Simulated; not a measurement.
Terminations of the (0001) face of hexagonal WC against the chemical potential of C. Δμ(C) runs from -0.29 eV (W-rich) to 0 (C-rich), a span set by the bulk's formation energy; reservoirs: graphite, bcc W. Values are surface energies in J/m², without vibrational terms. Labels give the top and bottom planes; other terminations than these are not in the comparison.

Computed with PBE (plane waves to 420 eV, PAW).

```csv
Δμ(C) (eV),C / C (excess 1 C),W / W (excess 1 W)
-0.29,6.07,3.32
-0.24,6.01,3.39
-0.18,5.95,3.45
-0.12,5.88,3.51
-0.06,5.82,3.58
0.00,5.75,3.64
```
